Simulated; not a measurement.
Start from LiBr in the rock salt structure (space group Fm-3m, No. 225; a = 5.411 Å). Axes: x, y, z lie along the cube axes.

Calculations: PBEsol, PAW, 420 eV (no spin-orbit coupling).

Free-standing slabs (2 atom(s) a layer) normal to the z axis with 15 Å of vacuum; in-plane cell held at bulk.

One change was made to it. Results:

The gap character amounts to indirect, k = (0, 0.222, 0) in the run's primitive reciprocal basis → Γ; the smallest direct gap falls by 0.05 eV, from 4.99 eV to 4.94 eV; the band gap falls by 0.06 eV to 4.92 eV; the shortest interatomic distance drops by 0.133 Å to 2.573 Å.

Task: Which change produced these results?
A) 2 layers
B) 1 layer
C) 6 layers
D) 3 layers

Result: C, 6 layers. For comparison, the gap character in the other runs: 3 layers gives indirect, Γ–X (70 % along) → Γ; 1 layer gives indirect, X → Γ; 2 layers gives indirect, Γ–X (70 % along) → Γ.

Whether these cells are dynamically stable was not tested. Labels are those of the standard path for the cell's own space group.
